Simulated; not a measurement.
## Response to strain in TlCl

Take TlCl in the CsCl type structure (space group Pm-3m, No. 221; a = 3.9001 Å) as the base. Axes: x, y, z lie along the cube axes.

Strains are applied to the cell and any free atomic positions relax; under biaxial strain the out-of-plane vector relaxes too.

The values are results of PBE, spin-orbit coupling left out, not measurements.

| biaxial strain, plane normal [111], relaxed out of plane (%) | out-of-plane strain (%) |
|---|---|
| -2.5 | 4.39 |
| -2.08 | 3.42 |
| -1.67 | 2.56 |
| -1.25 | ? |
| -0.83 | 1.11 |
| -0.42 | 0.54 |
| 0 | 0.00 |

Fit ε⊥ = −νε + γε² (strains in %) to the rows shown and predict the withheld row.

Least squares on the printed values gives ν = 1.12 (the biaxial Poisson response) and γ = 0.252 (largest residual 0.02 %); this predicts 1.80 %, and the run gives 1.82 %, 0.02 higher.

Stability against distortions was not tested.
